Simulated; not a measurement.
System: CsCl-type CuZn. Method: PBE (PAW).

Run with plane-wave cutoff 520 eV, 22×22×22 k mesh, Fermi–Dirac smearing of a width set by the program, no spin polarisation, scalar-relativistic PAW data made under PBE.

Computed at the level's own relaxed cell.

```
CELL_PARAMETERS angstrom
      2.96410     0.00000     0.00000
      0.00000     2.96410     0.00000
      0.00000     0.00000     2.96410
ATOMIC_POSITIONS crystal
  Zn 0.50000 0.50000 0.50000
  Cu 0.00000 0.00000 0.00000
```

**Question.** Give the elastic tensor (Voigt notation, GPa, ions relaxed, in the Cartesian axes of the cell as printed).

**Answer.** 
```
  125.0   109.2   109.2     0.0     0.0     0.0
  109.2   125.0   109.2     0.0     0.0     0.0
  109.2   109.2   125.0     0.0     0.0     0.0
    0.0     0.0     0.0    82.3     0.0     0.0
    0.0     0.0     0.0     0.0    82.3     0.0
    0.0     0.0     0.0     0.0     0.0    82.3
```

The computed numbers hold no vibrational or temperature effects.

The program is a first-principles code.
